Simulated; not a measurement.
Take ZrO2 (space group Pca2_1, No. 29; a = 5.287 Å, b = 5.073 Å, c = 5.098 Å) as the base.

Structures relaxed with r2SCAN (plane waves to 500 eV, PAW, without spin-orbit coupling).

Base:

Simulated powder pattern, Cu Kα1, λ = 1.54056 Å (kinematic, ideal powder, no thermal factors, no anomalous dispersion; the 10 strongest lines at most, above 2 %, up to 2θ = 90°):

```tsv
2θ (°)	I/Imax (%)	hkl
30.03	100	(111)
33.88	11	(200)
35.18	12	(002)
35.36	8.8	(020)
49.64	16	(202)
49.78	15	(220)
50.73	17	(022)
58.26	13	(311)
59.96	16	(113)
60.21	15	(131)
```

Now apply this change: full substitution O → S, then cell and atoms are relaxed.

Question: Where do the lines fall after the change?

Answer: 
Simulated powder pattern, Cu Kα1, λ = 1.54056 Å (kinematic, ideal powder, no thermal factors, no anomalous dispersion; the 10 strongest lines at most, above 2 %, up to 2θ = 90°):

```tsv
2θ (°)	I/Imax (%)	hkl
24.72	100	(111)
35.40	16	(112)
35.62	16	(121)
40.45	24	(202)
40.72	17	(220)
41.55	25	(022)
43.38	19	(221)
44.77	20	(310)
48.72	23	(113)
49.18	23	(131)
```

The indices refer to each structure's own conventional cell; one index is shown for lines that coincide.

Whether these cells are dynamically stable was not tested. As relaxed here, ZrS2 is a hypothetical phase, not in the database extracts checked. This is not the structure that ZrO2 has at room temperature and ambient pressure.

The program is a code for electronic structure.
